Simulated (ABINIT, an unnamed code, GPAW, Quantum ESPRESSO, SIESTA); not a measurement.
# One structure in several programs: YSb (Fm-3m, 2 atoms in the cell)

Self-consistent single point.

```
YSb
1.0
    0.00000     3.10579     3.10579
    3.10579     0.00000     3.10579
    3.10579     3.10579     0.00000
Y Sb
1 1
Direct
  0.50000   0.50000   0.50000
  0.00000   0.00000   0.00000
```

All programs got the same cell, k-point mesh and kind of occupations (in the unnamed code's words: kpoints.mp_grid.grid = 12 12 12; scf.occupations.method = fermi_dirac; scf.occupations.width = 0.1 eV); potentials, basis and cutoffs are each program's usual ones.

```csv
code,model,pressure (GPa),k-points,cutoff
ABINIT,"LDA (PW92), norm-conserving pseudopotentials (PseudoDojo nc-sr-04 LDA standard)",-4.48,72,42 Ha
GPAW,"LDA (Perdew-Wang 92), GPAW PAW datasets LDA (gpaw-data 1.0.1)",-4.67,72,600 eV
SIESTA,"LDA PW92, numerical atomic orbitals DZP, PseudoDojo LDA standard norm-conserving potentials (rewritten from UPF to PSML)",-5.01,948,grid 350 Ry
Quantum ESPRESSO,"LDA (PZ), GBRV 1.5 ultrasoft (LDA) pseudopotentials",-4.52,72,40 Ry
unnamed code,"LDA (PW92), PAW files made with PBE",-4.47,72,420 eV
```

The spread over the programs that give each value: pressure within 0.54 GPa.

The starting cell comes from a database of computed structures (which also holds hypothetical and non-ambient phases and stackings), without a prior relaxation at this level. On the unnamed code's run: Spin-orbit coupling is off. In the base run, with a pressure of about -4 GPa the cell is away from its equilibrium volume at this level.

Why do the programs differ, and what cannot be compared?

Differences of this kind can come from the potentials, where these differ, and from what each basis and cutoff leave unconverged. The zero of total energies and Fermi levels follows the potentials and each program's conventions, so they are not compared here. SIESTA uses small atom-centred bases, whose incompleteness enters pressures, forces and empty levels differently from a plane-wave cutoff. The unnamed code's pressure is given at a fixed set of plane waves, as the other plane-wave codes print theirs. The same LDA comes in different parametrisations, which differ slightly. The programs reduce the same mesh by symmetry to different extents, which changes the work and not the result.

Left out of this page: Elk and FLEUR (not drawn, or without a comparable value).

The unnamed code is a program for electronic structure.

Keys are those of the unnamed code.
